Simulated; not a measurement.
For TaGa3 (model structure, started from the Cu3Au type, Pm-3m, No. 221, 4 atoms in the cell), PBE (plane waves, PAW) gives:

```
Item                        Value
-------------------  ------------
lattice parameter a       4.034 Å
cohesive energy      3.97 eV/atom
```

### Question
What does r²SCAN (PAW) give for the same quantities?

### Answer

- lattice constant a: 3.988 Å (falls by 1.1 %)
- cohesive energy: 4.09 eV/atom (grows by 0.12 eV/atom)

Changes are worked out from the printed values.

Unless a cell is named, each level is at its own relaxed cell (PBE 16.41, r²SCAN 15.85 Å³/atom).

Levels without +SOC leave out spin–orbit coupling, which shifts energies and cells of such heavy elements.

The program's density-functional and Hartree–Fock values are scalar-relativistic unless marked +SOC, with PAW data made under PBE.

A model structure was made by putting elements into a prototype or built by hand; it is no filed structure, need not be a known phase, and can be a saddle point held by its symmetry.
